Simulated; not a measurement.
Input:

```
CELL_PARAMETERS angstrom
     -1.71971     1.71971     5.79693
      1.71971    -1.71971     5.79693
      1.71971     1.71971    -5.79693
ATOMIC_POSITIONS crystal
  Nb 0.74924 0.74924 0.00000
  Nb 0.49924 0.99924 0.50000
  As 0.16776 0.16776 0.00000
  As 0.91776 0.41776 0.50000
```

These are r2SCAN, rigid bands (plane waves, PAW, scalar-relativistic) values and carry that method's errors. Condition of this run: functional r2SCAN on the same cell. Geometry: cell and atoms relaxed with PBEsol.

Q: Is this a good metal at this level?

A: No. No gap is resolved, and few carriers conduct, as in a semimetal or a zero-gap semiconductor. N(E_F) = 0.150 states/eV a cell at 300 K and the Drude plasma energy along the best axis is 1.27 eV, against 9 to 13 eV for Cu, Ag and Al at such levels.

Spin-orbit coupling is left out; it can open or close a small gap.

Formula and space group known from diffraction (Crystallography Open Database), not checked to be the room-temperature form: NbAs (I4_1md).
